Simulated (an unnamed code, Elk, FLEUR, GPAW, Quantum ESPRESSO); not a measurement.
## One structure in several programs: ScCu3 (I4/mmm, 4 atoms in the cell)

Self-consistent single point, at a second geometry (lattice scaled by 0.98). First geometry:

```
ScCu3
1.0
   -1.90439     1.90439     3.61919
    1.90439    -1.90439     3.61919
    1.90439     1.90439    -3.61919
Sc Cu
1 3
Direct
  0.00000   0.00000   0.00000
  0.75000   0.25000   0.50000
  0.25000   0.75000   0.50000
  0.50000   0.50000   0.00000
```

Shared settings, as the unnamed code writes them: kpoints.mp_grid.grid = 10 10 10; scf.occupations.method = fermi_dirac; scf.occupations.width = 0.136 eV. Potentials and cutoffs stand in the table.

```csv
code,model,ΔF from the first geometry (meV/atom),pressure (GPa),cutoff
unnamed code,"PBEsol, PAW files made with PBE",47.3,15.07,420 eV
Elk,"PBEsol, all-electron FP-LAPW, Elk's shipped species files, APW+lo basis with extra local orbitals",48.5,–,rgkmax 8
GPAW,"PBEsol, GPAW PAW datasets PBEsol (made by gpaw-setup)",53.5,16.06,850 eV
FLEUR,"PBEsol, all-electron FLAPW (FLEUR), scalar-relativistic valence",48.0,–,Kmax 4.3 1/bohr
Quantum ESPRESSO,"PBEsol, PSlibrary PAW (PBE) pseudopotentials",47.7,14.34,55 Ry
```

For Quantum ESPRESSO (by 0.8 GPa) the energy change implies a higher mean pressure, against the two pressures, than for the other programs: a sign of finite-basis (Pulay) stress.

A dash marks a value that a program does not give, or that is left out as unsure.

On the unnamed code's run: spin polarisation is off.

The spread over the programs that give each value: ΔF from the first geometry within 6.2 meV/atom; pressure within 1.72 GPa.

Elk and FLEUR treat all electrons, but the usual bases taken here (sphere radii, linearisation, local orbitals, empty states) were not tested for convergence, so the values are no reference for the others. The unnamed code's pressure is given at a fixed set of plane waves, as the other plane-wave codes print theirs; with its correction for the finite basis it is 15.13 GPa.

The starting cell comes from a database of computed structures (which also holds hypothetical and non-ambient phases and stackings), without a prior relaxation at this level. Its lattice was rescaled by a random factor within 2.5 % of one. For this run, on top of that: lattice scaled by 0.98.

Left out of this page: SIESTA (unsound by tests on forces, stress, charge or solver warnings).

Keys are those of the unnamed code.
